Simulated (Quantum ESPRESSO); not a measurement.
A self-consistent single point of SiO₂ (I-42d, 6 atoms in the cell) with Quantum ESPRESSO

Computed with LDA (PZ), GBRV 1.5 ultrasoft (LDA) pseudopotentials (plane waves; Quantum ESPRESSO 7.5).

The input file:

```fortran
&control
    calculation = 'scf'
    outdir = './tmp/'
    pseudo_dir = './'
    tprnfor = .true.
    tstress = .true.
/
&system
    ibrav = 0
    nat = 6
    ntyp = 2
    ecutwfc = 40
    ecutrho = 200
    occupations = 'fixed'
    nbnd = 22
/
&electrons
    conv_thr = 1e-8
    mixing_beta = 0.7
/
ATOMIC_SPECIES
Si    28.0850  si_lda_v1.uspp.F.UPF
O     15.9990  o_lda_v1.2.uspp.F.UPF
ATOMIC_POSITIONS alat
Si    0.000000000    0.000000000    0.000000000
Si    0.000000000    0.489255816    0.360990822
O     0.094710141    0.244627908    0.180495411
O    -0.244627908    0.394545675    0.541486233
O    -0.094710141    0.733883723    0.180495411
O     0.244627908    0.583965956    0.541486233
K_POINTS automatic
3 3 3  0 0 0
CELL_PARAMETERS angstrom
  -2.469858000     2.469858000     3.644703000
   2.469858000    -2.469858000     3.644703000
   2.469858000     2.469858000    -3.644703000
```

Output (repeated stretches shortened):

```
     Message from routine setup:
     using ibrav=0 with symmetry is DISCOURAGED, use correct ibrav instead
     G-vector sticks info
     --------------------
     sticks:   dense  smooth     PW     G-vecs:    dense   smooth      PW
     Sum        1443    1157    341                28663    20507    3279

     bravais-lattice index     =            0
     lattice parameter (alat)  =       9.5397  a.u.
     unit-cell volume          =     600.1540 (a.u.)^3
     number of atoms/cell      =            6
     number of atomic types    =            2
     number of electrons       =        32.00
     number of Kohn-Sham states=           22
     kinetic-energy cutoff     =      40.0000  Ry
     charge density cutoff     =     200.0000  Ry
     scf convergence threshold =      1.0E-08
     mixing beta               =       0.7000
     number of iterations used =            8  plain     mixing
     Exchange-correlation= SLA  PZ   NOGX NOGC
                           (   1   1   0   0   0   0   0)

     crystal axes: (cart. coord. in units of alat)
               a(1) = (  -0.489256   0.489256   0.721982 )
               a(2) = (   0.489256  -0.489256   0.721982 )
               a(3) = (   0.489256   0.489256  -0.721982 )

     reciprocal axes: (cart. coord. in units 2 pi/alat)
               b(1) = (  0.000000  1.021960  0.692538 )
               b(2) = (  1.021960  0.000000  0.692538 )
               b(3) = (  1.021960  1.021960  0.000000 )

     ./si_lda_v1.uspp.F.UPF
     Pseudo is Ultrasoft + core correction, Zval =  4.0
     Using radial grid of  899 points,  6 beta functions with:
     Q(r) pseudized with  8 coefficients,  rinner =    0.900   0.900   0.900
                                                       0.900   0.900

     ./o_lda_v1.2.uspp.F.UPF
     Pseudo is Ultrasoft + core correction, Zval =  6.0
     Using radial grid of  737 points,  5 beta functions with:
     Q(r) pseudized with  8 coefficients,  rinner =    0.900   0.900   0.900
                                                       0.900   0.900

     atomic species   valence    mass     pseudopotential
     Si                4.00    28.08500     Si( 1.00)
     O                 6.00    15.99900     O ( 1.00)

      8 Sym. Ops. (no inversion) found ( 4 have fractional translation)

   Cartesian axes

     site n.     atom                  positions (alat units)
         1        Si     tau(   1) = (   0.0000000   0.0000000   0.0000000  )
         2        Si     tau(   2) = (   0.0000000   0.4892558   0.3609908  )
         3        O      tau(   3) = (   0.0947101   0.2446279   0.1804954  )
         4        O      tau(   4) = (  -0.2446279   0.3945457   0.5414862  )
         5        O      tau(   5) = (  -0.0947101   0.7338837   0.1804954  )
         6        O      tau(   6) = (   0.2446279   0.5839660   0.5414862  )

     number of k points=     6
                       cart. coord. in units 2pi/alat
        k(    1) = (   0.0000000   0.0000000   0.0000000), wk =   0.0740741
        k(    2) = (   0.3406534   0.3406534   0.0000000), wk =   0.2962963
        k(    3) = (   0.3406534   0.0000000   0.2308461), wk =   0.5925926
        k(    4) = (   0.6813068   0.3406534   0.2308461), wk =   0.5925926
        k(    5) = (  -0.0000000  -0.0000000   0.4616923), wk =   0.1481481
        k(    6) = (  -0.0000000   0.6813068  -0.0000000), wk =   0.2962963

     Dense  grid:    28663 G-vectors     FFT dimensions: (  48,  48,  48)

     Smooth grid:    20507 G-vectors     FFT dimensions: (  40,  40,  40)

     Initial potential from superposition of free atoms

     starting charge      31.9988, renormalised to      32.0000

     Self-consistent Calculation

     iteration #  1     ecut=    40.00 Ry     beta= 0.70
     Davidson diagonalization with overlap
     ethr =  1.00E-02,  avg # of iterations =  3.8

     total energy              =    -148.40253950 Ry
     estimated scf accuracy    <       1.59462065 Ry

     iteration #  2     ecut=    40.00 Ry     beta= 0.70
     Davidson diagonalization with overlap
     ethr =  4.98E-03,  avg # of iterations =  3.3

     total energy              =    -148.89126606 Ry
     estimated scf accuracy    <       1.09950841 Ry

     iteration #  3     ecut=    40.00 Ry     beta= 0.70
     Davidson diagonalization with overlap
     ethr =  3.44E-03,  avg # of iterations =  2.0

     total energy              =    -149.07915968 Ry
     estimated scf accuracy    <       0.00804840 Ry

   [... 4 blocks of this kind left out ...]

     iteration #  8     ecut=    40.00 Ry     beta= 0.70
     Davidson diagonalization with overlap
     ethr =  1.95E-08,  avg # of iterations =  2.5

     total energy              =    -149.08357359 Ry
     estimated scf accuracy    <       0.00000070 Ry

     iteration #  9     ecut=    40.00 Ry     beta= 0.70
     Davidson diagonalization with overlap
     ethr =  2.18E-09,  avg # of iterations =  2.0

     End of self-consistent calculation

          k = 0.0000 0.0000 0.0000 (  2581 PWs)   bands (ev):

   -18.4906 -16.3040 -16.3040 -16.2420  -8.7950  -5.0909  -5.0909  -4.8224
    -2.0918  -1.6675  -1.1378  -1.1378  -1.0818  -0.1808   0.5016   0.5016
     6.2638   9.1419  11.0172  11.0172  11.1482  12.2364

          k = 0.3407 0.3407 0.0000 (  2547 PWs)   bands (ev):

   -18.0402 -16.9769 -16.3240 -16.2923  -7.7475  -5.9113  -4.6224  -4.4563
    -2.3212  -1.9379  -1.5076  -1.4872  -0.9752  -0.1860   0.2302   0.2631
     8.1726   9.9757  10.1792  10.5803  11.7363  11.9206

   [... 4 blocks of this kind left out ...]

     highest occupied, lowest unoccupied level (ev):     0.5016    6.2638

!    total energy              =    -149.08357368 Ry
     estimated scf accuracy    <          5.4E-09 Ry

     The total energy is the sum of the following terms:
     one-electron contribution =     -97.41239346 Ry
     hartree contribution      =      63.62841822 Ry
     xc contribution           =     -38.18753855 Ry
     ewald contribution        =     -77.11205990 Ry

     convergence has been achieved in   9 iterations

     Forces acting on atoms (cartesian axes, Ry/au):

     atom    1 type  1   force =     0.00000000    0.00000000    0.00000000
     atom    2 type  1   force =     0.00000000    0.00000000    0.00000000
     atom    3 type  2   force =     0.00159557    0.00000000    0.00000000
     atom    4 type  2   force =     0.00000000   -0.00159557   -0.00000000
     atom    5 type  2   force =    -0.00159557    0.00000000    0.00000000
     atom    6 type  2   force =    -0.00000000    0.00159557   -0.00000000

     Total force =     0.003191     Total SCF correction =     0.000126

          total   stress  (Ry/bohr**3)                   (kbar)     P=        3.33
   0.00002368   0.00000000  -0.00000000            3.48        0.00       -0.00
   0.00000000   0.00002368  -0.00000000            0.00        3.48       -0.00
  -0.00000000  -0.00000000   0.00002063           -0.00       -0.00        3.04

   JOB DONE.
```

The run converged in 9 iterations.

The starting cell comes from a database of computed structures (which also holds hypothetical and non-ambient phases and stackings), without a prior relaxation at this level. Its lattice was rescaled by up to half a per cent.
